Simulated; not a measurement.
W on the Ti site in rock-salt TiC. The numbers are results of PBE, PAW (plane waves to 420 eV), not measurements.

Input file:

Input:
```yaml
crystal:
  lattice:
    - [8.66605488, 0.0, 0.0]
    - [0.0, 8.66605488, 0.0]
    - [0.0, 0.0, 8.66605488]
  atoms:
    - { symbol: W, position: [0.0, 0.0, 0.0] }
    - { symbol: Ti, position: [0.0, 0.25, 0.25] }
    - { symbol: Ti, position: [0.25, 0.0, 0.25] }
    - { symbol: Ti, position: [0.25, 0.25, 0.0] }
    - { symbol: C, position: [0.0, 0.0, 0.25] }
    - { symbol: C, position: [0.0, 0.25, 0.0] }
    - { symbol: C, position: [0.25, 0.0, 0.0] }
    - { symbol: C, position: [0.25, 0.25, 0.25] }
    - { symbol: Ti, position: [0.0, 0.0, 0.5] }
    - { symbol: Ti, position: [0.0, 0.25, 0.75] }
    - { symbol: Ti, position: [0.25, 0.0, 0.75] }
    - { symbol: Ti, position: [0.25, 0.25, 0.5] }
    - { symbol: C, position: [0.0, 0.0, 0.75] }
    - { symbol: C, position: [0.0, 0.25, 0.5] }
    - { symbol: C, position: [0.25, 0.0, 0.5] }
    - { symbol: C, position: [0.25, 0.25, 0.75] }
    - { symbol: Ti, position: [0.0, 0.5, 0.0] }
    - { symbol: Ti, position: [0.0, 0.75, 0.25] }
    - { symbol: Ti, position: [0.25, 0.5, 0.25] }
    - { symbol: Ti, position: [0.25, 0.75, 0.0] }
    - { symbol: C, position: [0.0, 0.5, 0.25] }
    - { symbol: C, position: [0.0, 0.75, 0.0] }
    - { symbol: C, position: [0.25, 0.5, 0.0] }
    - { symbol: C, position: [0.25, 0.75, 0.25] }
    - { symbol: Ti, position: [0.0, 0.5, 0.5] }
    - { symbol: Ti, position: [0.0, 0.75, 0.75] }
    - { symbol: Ti, position: [0.25, 0.5, 0.75] }
    - { symbol: Ti, position: [0.25, 0.75, 0.5] }
    - { symbol: C, position: [0.0, 0.5, 0.75] }
    - { symbol: C, position: [0.0, 0.75, 0.5] }
    - { symbol: C, position: [0.25, 0.5, 0.5] }
    - { symbol: C, position: [0.25, 0.75, 0.75] }
    - { symbol: Ti, position: [0.5, 0.0, 0.0] }
    - { symbol: Ti, position: [0.5, 0.25, 0.25] }
    - { symbol: Ti, position: [0.75, 0.0, 0.25] }
    - { symbol: Ti, position: [0.75, 0.25, 0.0] }
    - { symbol: C, position: [0.5, 0.0, 0.25] }
    - { symbol: C, position: [0.5, 0.25, 0.0] }
    - { symbol: C, position: [0.75, 0.0, 0.0] }
    - { symbol: C, position: [0.75, 0.25, 0.25] }
    - { symbol: Ti, position: [0.5, 0.0, 0.5] }
    - { symbol: Ti, position: [0.5, 0.25, 0.75] }
    - { symbol: Ti, position: [0.75, 0.0, 0.75] }
    - { symbol: Ti, position: [0.75, 0.25, 0.5] }
    - { symbol: C, position: [0.5, 0.0, 0.75] }
    - { symbol: C, position: [0.5, 0.25, 0.5] }
    - { symbol: C, position: [0.75, 0.0, 0.5] }
    - { symbol: C, position: [0.75, 0.25, 0.75] }
    - { symbol: Ti, position: [0.5, 0.5, 0.0] }
    - { symbol: Ti, position: [0.5, 0.75, 0.25] }
    - { symbol: Ti, position: [0.75, 0.5, 0.25] }
    - { symbol: Ti, position: [0.75, 0.75, 0.0] }
    - { symbol: C, position: [0.5, 0.5, 0.25] }
    - { symbol: C, position: [0.5, 0.75, 0.0] }
    - { symbol: C, position: [0.75, 0.5, 0.0] }
    - { symbol: C, position: [0.75, 0.75, 0.25] }
    - { symbol: Ti, position: [0.5, 0.5, 0.5] }
    - { symbol: Ti, position: [0.5, 0.75, 0.75] }
    - { symbol: Ti, position: [0.75, 0.5, 0.75] }
    - { symbol: Ti, position: [0.75, 0.75, 0.5] }
    - { symbol: C, position: [0.5, 0.5, 0.75] }
    - { symbol: C, position: [0.5, 0.75, 0.5] }
    - { symbol: C, position: [0.75, 0.5, 0.5] }
    - { symbol: C, position: [0.75, 0.75, 0.75] }
  host:
    repeats: [2, 2, 2]
    atoms:
      - { symbol: Ti, position: [0.0, 0.0, 0.0] }
      - { symbol: Ti, position: [0.0, 0.5, 0.5] }
      - { symbol: Ti, position: [0.5, 0.0, 0.5] }
      - { symbol: Ti, position: [0.5, 0.5, 0.0] }
      - { symbol: C, position: [0.0, 0.0, 0.5] }
      - { symbol: C, position: [0.0, 0.5, 0.0] }
      - { symbol: C, position: [0.5, 0.0, 0.0] }
      - { symbol: C, position: [0.5, 0.5, 0.5] }
basis:
  ecutwfc: 420
  ecutrho_ratio: 4
  xc_grid: 2
kpoints:
  mp_grid: { grid: [4, 4, 4], shift: [0.5, 0.5, 0.5] }
hamiltonian:
  xc: pbe
  dispersion: none
  pseudopotentials: { kind: paw }
scf:
  n_extra_bands: 61
  occupations: { method: fermi_dirac, width: 0.05 }
relax:
  f_tol: 0.02
  max_steps: 90
checkpoint:
  write: qp0m0.run
  write_every: 1000
output:
  forces: true
```

Log, shortened and rounded:

```
Relaxation: its limit of steps is 90 (relax.max_steps)
WARN dft: RAYON_NUM_THREADS=4 ignored (pool sized by the plan → 4); use --threads N
Pseudopotentials: kind: paw
Pseudopotential: W, paw, valence charge 14
Pseudopotential: Ti, paw, valence charge 12
Pseudopotential: C, paw, valence charge 4
Functional definition: PBE
Crystal: 64 atoms, lattice volume = 650.825 Å³
Basis set: ecut = 420 eV, 12797 PW (Γ), exchange–correlation on 120×120×120 points (8 copies of the dense FFT grid, shifted against one another)
Bands: 318, of which v1, the nominal top of the filled ones, is band 257 counted from 1 (256 counted from 0)
Symmetry: 48 space group operations
Space group: Pm-3m (ITA 221), of the structure as read, at distance tolerance 8.7e-5 Å
k-points: 4 of 64
Initial density: superposition of atomic densities (neutral atoms: chi_scale 0, normalization atom), corrected by the library's trained network
Initial wavefunctions: pseudopotential atomic-orbital guess
Eigensolver: davidson
Functional: x = pbe(κ = 0.804, μ = 0.219515), c = pbe(β = 0.066725)
SCF iter   1: F=—  HF=-95957.155038 eV  |F-HF|=—  |Δ(HF+E_count)|=         —  Δρ=3.78e-3  dr2=1.87e-1  ethr=1.77e-3  ⟨swp⟩=4.0  Hψ=4569  notcnv=0  defer=4
all-band conjugate gradients solve this SCF's bands
preconditioner: auto → Kerker (q_TF=auto, 2.623 Å⁻¹)
SCF iter   2: F=—  HF=-95957.139682 eV  |F-HF|=—  |Δ(HF+E_count)|=   1.54e-2  Δρ=1.97e-3  dr2=6.74e-2  ethr=3.65e-5  ⟨swp⟩=1.8  Hψ=1488  notcnv=0  defer=111
SCF iter   3: F=—  HF=-95957.134312 eV  |F-HF|=—  |Δ(HF+E_count)|=   5.37e-3  Δρ=6.86e-4  dr2=8.84e-3  ethr=1.31e-5  ⟨swp⟩=2.0  Hψ=1473  notcnv=0  defer=111
SCF iter   4: F=—  HF=-95957.131708 eV  |F-HF|=—  |Δ(HF+E_count)|=   2.60e-3  Δρ=2.06e-4  dr2=1.09e-3  ethr=1.72e-6  ⟨swp⟩=2.0  Hψ=1485  notcnv=0  defer=111
SCF iter   5: F=—  HF=-95957.131584 eV  |F-HF|=—  |Δ(HF+E_count)|=   1.24e-4  Δρ=8.58e-5  dr2=6.76e-5  ethr=2.12e-7  ⟨swp⟩=2.2  Hψ=2098  notcnv=0  defer=113
SCF iter   6: F=-95957.131571 eV  HF=-95957.131575 eV  |F-HF|=4.06e-6  |Δ(HF+E_count)|=   9.29e-6  Δρ=1.55e-5  dr2=5.13e-6  ethr=1.95e-9  ⟨swp⟩=4.0  Hψ=3631  notcnv=0
SCF 1 converged in 6 iterations: F = -95957.131571 eV  dr2 = 5.13e-6
relax step   1: F+E_penalty+E_count = -95957.13157055 eV  Δ(F+E_penalty+E_count) = +0.000e0 eV  max|allowed force component| = 2.707e-1 eV/Å  Δτ_max = 0.0000 Å  (6 SCF iters, dr2 threshold 1.00e-5 eV, accepted)
relax step   2: F+E_penalty+E_count = -95957.16157650 eV  Δ(F+E_penalty+E_count) = -3.001e-2 eV  max|allowed force component| = 2.805e-2 eV/Å  Δτ_max = 0.0096 Å  (6 SCF iters, dr2 threshold 4.58e-6 eV, accepted)
relax step   3: F+E_penalty+E_count = -95957.16262309 eV  Δ(F+E_penalty+E_count) = -1.047e-3 eV  max|allowed force component| = 4.868e-3 eV/Å  Δτ_max = 0.0021 Å  (6 SCF iters, accepted)
the relaxation is at rest under the 48 symmetry operations that the run kept from its start: a minimum is not shown …
SCF converged after 6 iterations
Free energy (F): -95957.162623 eV
Harris-Foulkes:  -95957.162623 eV  (|F-HF|=1.90e-8)
Internal energy: -95957.088080 eV  (E = F + TS)
E sigma→0 (E₀):  -95957.125352 eV
Entropy (-TS):   -0.074543 eV (-1.165 meV/atom)
Fermi energy:    14.965591 eV
--- Per-component energies (eV) ---
  E_band       = -3512.918275
  E_kinetic    = 11772.234704
  E_local      = -24711.088382  (includes V_loc(G=0)·N_el)
  E_nonlocal   = 1015.358622
  E_hartree    = 9989.982761
  E_xc         = -4886.168159
  E_vxc        = -6007.034222  (∫ρ·V_xc dr)
  E_paw        = -44163.134150  (= ΣΔE_a)
  E_vpaw       = -5562.369755  (= ΣTr[D̂ρ^β])
  E_aug_tail   = 0.004611  (compensation charges beyond the density's cutoff)
  E_ewald      = -44974.278088
  E_smearing   = -0.074543  (= −TS)
  E_closure    = 0.000000  (closes the sum)
  Σ components = -95957.162623   (vs F -95957.162623, Δ=0.00e0)
  [band-id]    e_kinetic+e_local+e_nonlocal+2·e_hartree+e_vxc+e_vpaw+e_augmentation_tail = -3512.928900   (vs E_band -3512.918275, Δ=-1.06e-2)
--- Forces (eV/Å), atoms counted from 1 ---
  atom   1  W      0.00000000     0.00000000     0.00000000
  atom   2  Ti     0.00000000     0.00302683     0.00302683
  atom   3  Ti     0.00302683    -0.00000000     0.00302683
  atom   4  Ti     0.00302683     0.00302683    -0.00000000
  atom   5  C      0.00000000     0.00000000     0.00486756
  atom   6  C      0.00000000     0.00486756     0.00000000
  atom   7  C      0.00486756    -0.00000000    -0.00000000
  atom   8  C      0.00354561     0.00354561     0.00354561
  atom   9  Ti     0.00000000    -0.00000000     0.00000000
  atom  10  Ti     0.00000000     0.00302683    -0.00302683
  atom  11  Ti     0.00302683    -0.00000000    -0.00302683
  atom  12  Ti     0.00039770     0.00039770     0.00000000
  atom  13  C      0.00000000     0.00000000    -0.00486756
  atom  14  C     -0.00000000     0.00375123     0.00000000
  atom  15  C      0.00375123    -0.00000000    -0.00000000
  atom  16  C      0.00354561     0.00354561    -0.00354561
  atom  17  Ti     0.00000000    -0.00000000     0.00000000
  atom  18  Ti    -0.00000000    -0.00302683     0.00302683
  atom  19  Ti     0.00039770    -0.00000000     0.00039770
  atom  20  Ti     0.00302683    -0.00302683     0.00000000
  atom  21  C      0.00000000     0.00000000     0.00375123
  atom  22  C     -0.00000000    -0.00486756     0.00000000
  atom  23  C      0.00375123    -0.00000000     0.00000000
  atom  24  C      0.00354561    -0.00354561     0.00354561
  atom  25  Ti     0.00000000    -0.00000000     0.00000000
  atom  26  Ti    -0.00000000    -0.00302683    -0.00302683
  atom  27  Ti     0.00039770    -0.00000000    -0.00039770
  atom  28  Ti     0.00039770    -0.00039770     0.00000000
  atom  29  C      0.00000000     0.00000000    -0.00375123
  atom  30  C      0.00000000    -0.00375123     0.00000000
  atom  31  C      0.00343454     0.00000000     0.00000000
  atom  32  C      0.00354561    -0.00354561    -0.00354561
  atom  33  Ti     0.00000000    -0.00000000     0.00000000
  atom  34  Ti     0.00000000     0.00039770     0.00039770
  atom  35  Ti    -0.00302683     0.00000000     0.00302683
  atom  36  Ti    -0.00302683     0.00302683    -0.00000000
  atom  37  C      0.00000000     0.00000000     0.00375123
  atom  38  C      0.00000000     0.00375123     0.00000000
  atom  39  C     -0.00486756     0.00000000    -0.00000000
  atom  40  C     -0.00354561     0.00354561     0.00354561
  atom  41  Ti     0.00000000    -0.00000000    -0.00000000
  atom  42  Ti     0.00000000     0.00039770    -0.00039770
  atom  43  Ti    -0.00302683     0.00000000    -0.00302683
  atom  44  Ti    -0.00039770     0.00039770     0.00000000
  atom  45  C      0.00000000     0.00000000    -0.00375123
  atom  46  C     -0.00000000     0.00343454     0.00000000
  atom  47  C     -0.00375123    -0.00000000    -0.00000000
  atom  48  C     -0.00354561     0.00354561    -0.00354561
  atom  49  Ti     0.00000000    -0.00000000     0.00000000
  atom  50  Ti     0.00000000    -0.00039770     0.00039770
  atom  51  Ti    -0.00039770     0.00000000     0.00039770
  atom  52  Ti    -0.00302683    -0.00302683    -0.00000000
  atom  53  C      0.00000000     0.00000000     0.00343454
  atom  54  C      0.00000000    -0.00375123     0.00000000
  atom  55  C     -0.00375123    -0.00000000     0.00000000
  atom  56  C     -0.00354561    -0.00354561     0.00354561
  atom  57  Ti     0.00000000     0.00000000     0.00000000
  atom  58  Ti    -0.00000000    -0.00039770    -0.00039770
  atom  59  Ti    -0.00039770     0.00000000    -0.00039770
  atom  60  Ti    -0.00039770    -0.00039770     0.00000000
  atom  61  C     -0.00000000     0.00000000    -0.00343454
  atom  62  C      0.00000000    -0.00343454     0.00000000
  atom  63  C     -0.00343454    -0.00000000     0.00000000
  atom  64  C     -0.00354561    -0.00354561    -0.00354561
  max |Σ_I F_I| component: 1.13e-17 eV/Å
--- Band table ---
  band table: none
--- Relaxed structure (3 steps of the walk, 3 accepted, 0 SCFs on fresh bases) ---
  F+E_penalty+E_count = -95957.16262309 eV   max|allowed force component| = 4.868e-3 eV/Å
  atoms:
    - { symbol: W, position: [-8.09593e-21, 8.71541e-21, 3.43622e-21] }
    - { symbol: Ti, position: [-8.09593e-21, 0.250932, 0.250932] }
    - { symbol: Ti, position: [0.250932, 8.71541e-21, 0.250932] }
    - { symbol: Ti, position: [0.250932, 0.250932, 3.43622e-21] }
    - { symbol: C, position: [-8.09593e-21, 8.71541e-21, 0.248799] }
    - { symbol: C, position: [-8.09593e-21, 0.248799, 3.43622e-21] }
    - { symbol: C, position: [0.248799, 8.71541e-21, 3.43622e-21] }
    - { symbol: C, position: [0.249776, 0.249776, 0.249776] }
    - { symbol: Ti, position: [-8.09593e-21, 8.71541e-21, 0.5] }
    - { symbol: Ti, position: [-8.09593e-21, 0.250932, 0.749068] }
    - { symbol: Ti, position: [0.250932, 8.71541e-21, 0.749068] }
    - { symbol: Ti, position: [0.250385, 0.250385, 0.5] }
    - { symbol: C, position: [-8.09593e-21, 8.71541e-21, 0.751201] }
    - { symbol: C, position: [-8.09593e-21, 0.249987, 0.5] }
    - { symbol: C, position: [0.249987, 8.71541e-21, 0.5] }
    - { symbol: C, position: [0.249776, 0.249776, 0.750224] }
    - { symbol: Ti, position: [-8.09593e-21, 0.5, 3.43622e-21] }
    - { symbol: Ti, position: [-8.09593e-21, 0.749068, 0.250932] }
    - { symbol: Ti, position: [0.250385, 0.5, 0.250385] }
    - { symbol: Ti, position: [0.250932, 0.749068, 3.43622e-21] }
    - { symbol: C, position: [-8.09593e-21, 0.5, 0.249987] }
    - { symbol: C, position: [-8.09593e-21, 0.751201, 3.43622e-21] }
    - { symbol: C, position: [0.249987, 0.5, 3.43622e-21] }
    - { symbol: C, position: [0.249776, 0.750224, 0.249776] }
    - { symbol: Ti, position: [-8.09593e-21, 0.5, 0.5] }
    - { symbol: Ti, position: [-8.09593e-21, 0.749068, 0.749068] }
    - { symbol: Ti, position: [0.250385, 0.5, 0.749615] }
    - { symbol: Ti, position: [0.250385, 0.749615, 0.5] }
    - { symbol: C, position: [-8.09593e-21, 0.5, 0.750013] }
    - { symbol: C, position: [-8.09593e-21, 0.750013, 0.5] }
    - { symbol: C, position: [0.249992, 0.5, 0.5] }
    - { symbol: C, position: [0.249776, 0.750224, 0.750224] }
    - { symbol: Ti, position: [0.5, 8.71541e-21, 3.43622e-21] }
    - { symbol: Ti, position: [0.5, 0.250385, 0.250385] }
    - { symbol: Ti, position: [0.749068, 8.71541e-21, 0.250932] }
    - { symbol: Ti, position: [0.749068, 0.250932, 3.43622e-21] }
    - { symbol: C, position: [0.5, 8.71541e-21, 0.249987] }
    - { symbol: C, position: [0.5, 0.249987, 3.43622e-21] }
    - { symbol: C, position: [0.751201, 8.71541e-21, 3.43622e-21] }
    - { symbol: C, position: [0.750224, 0.249776, 0.249776] }
    - { symbol: Ti, position: [0.5, 8.71541e-21, 0.5] }
    - { symbol: Ti, position: [0.5, 0.250385, 0.749615] }
    - { symbol: Ti, position: [0.749068, 8.71541e-21, 0.749068] }
    - { symbol: Ti, position: [0.749615, 0.250385, 0.5] }
    - { symbol: C, position: [0.5, 8.71541e-21, 0.750013] }
    - { symbol: C, position: [0.5, 0.249992, 0.5] }
    - { symbol: C, position: [0.750013, 8.71541e-21, 0.5] }
    - { symbol: C, position: [0.750224, 0.249776, 0.750224] }
    - { symbol: Ti, position: [0.5, 0.5, 3.43622e-21] }
    - { symbol: Ti, position: [0.5, 0.749615, 0.250385] }
    - { symbol: Ti, position: [0.749615, 0.5, 0.250385] }
    - { symbol: Ti, position: [0.749068, 0.749068, 3.43622e-21] }
    - { symbol: C, position: [0.5, 0.5, 0.249992] }
    - { symbol: C, position: [0.5, 0.750013, 3.43622e-21] }
    - { symbol: C, position: [0.750013, 0.5, 3.43622e-21] }
    - { symbol: C, position: [0.750224, 0.750224, 0.249776] }
    - { symbol: Ti, position: [0.5, 0.5, 0.5] }
    - { symbol: Ti, position: [0.5, 0.749615, 0.749615] }
    - { symbol: Ti, position: [0.749615, 0.5, 0.749615] }
    - { symbol: Ti, position: [0.749615, 0.749615, 0.5] }
    - { symbol: C, position: [0.5, 0.5, 0.750008] }
    - { symbol: C, position: [0.5, 0.750008, 0.5] }
    - { symbol: C, position: [0.750008, 0.5, 0.5] }
    - { symbol: C, position: [0.750224, 0.750224, 0.750224] }
```
